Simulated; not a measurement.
## A computed series for RbBiF6: pressure series

Consider RbBiF6 (space group R-3, No. 148).

```yaml
crystal:
  lattice:
    - [3.85581, 2.22615, 2.59915]
    - [-3.85581, 2.22615, 2.59915]
    - [0.00000, -4.45231, 2.59915]
  atoms:
    - { symbol: Rb, position: [0.50000, 0.50000, 0.50000] }
    - { symbol: Bi, position: [0.00000, 0.00000, 0.00000] }
    - { symbol: F, position: [0.20919, 0.92399, 0.32934] }
    - { symbol: F, position: [0.79081, 0.07601, 0.67066] }
    - { symbol: F, position: [0.32934, 0.20919, 0.92399] }
    - { symbol: F, position: [0.67066, 0.79081, 0.07601] }
    - { symbol: F, position: [0.92399, 0.32934, 0.20919] }
    - { symbol: F, position: [0.07601, 0.67066, 0.79081] }
```

Cell and atoms are relaxed at each pressure.

Level of theory: DFT with r2SCAN, PAW potentials and a 500 eV plane-wave cutoff, no SOC.

| variant | c/a ratio | volume per atom | gap character |
|---|---|---|---|
| base | 1.011 | 16.73 Å³ | indirect, L → Γ |
| pressure −1 GPa | 1.019 | … | direct at Γ |
| pressure 0.3 GPa | 1.009 | 16.46 Å³ | indirect, L → Γ |
| pressure 0.7 GPa | 1.008 | 16.15 Å³ | indirect, L → Γ |
| pressure 1.5 GPa | … | 15.62 Å³ | indirect, T → Γ |
| pressure 3 GPa | 1.001 | 14.90 Å³ | indirect, T → Γ |
| pressure 5 GPa | 0.998 | 14.21 Å³ | indirect, T → Γ |
| pressure 7.5 GPa | … | 13.57 Å³ | indirect, general k-point → Γ (place known only to the 7×7×7 k-mesh) |

Q: What belongs in the blanks?

A: 
- pressure −1 GPa, volume per atom: 18.09 Å³
- pressure 1.5 GPa, c/a ratio: 1.005
- pressure 7.5 GPa, c/a ratio: 0.995

Spin-orbit coupling, missing from the scalar runs, can matter with Bi. Load acts through the strain it causes; cell and atoms are relaxed under it. No phonon test of stability was made. Competing high-pressure phases were not computed.
